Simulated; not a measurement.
Start from NbN in the rock salt structure (space group Fm-3m, No. 225; a = 4.4221 Å; relaxed with 0.1 eV smearing). Axes: x, y, z lie along the cube axes.

The values are results of PBE (PAW, scalar-relativistic without spin-orbit coupling), not measurements.

One change was made to it. Results:

The energy grows by 60 meV/atom; the pressure goes from zero to 26.6 GPa.

Q: What was done to the base?
A) uniaxial strain ε_zz = −0.47 %
B) uniaxial strain ε_zz = +3.30 %
C) isotropic strain −2.43 %
D) uniaxial strain ε_yy = −3.38 %
E) isotropic strain −3.01 %

A: C, isotropic strain −2.43 %. For comparison, the energy relative to the base in the other runs: isotropic strain −3.01 % gives +94 meV/atom; uniaxial strain ε_yy = −3.38 % gives +29 meV/atom; uniaxial strain ε_zz = +3.30 % gives +20 meV/atom; uniaxial strain ε_zz = −0.47 % gives +0.5 meV/atom.

Whether these cells are dynamically stable was not tested. The final runs are not spin-polarised.
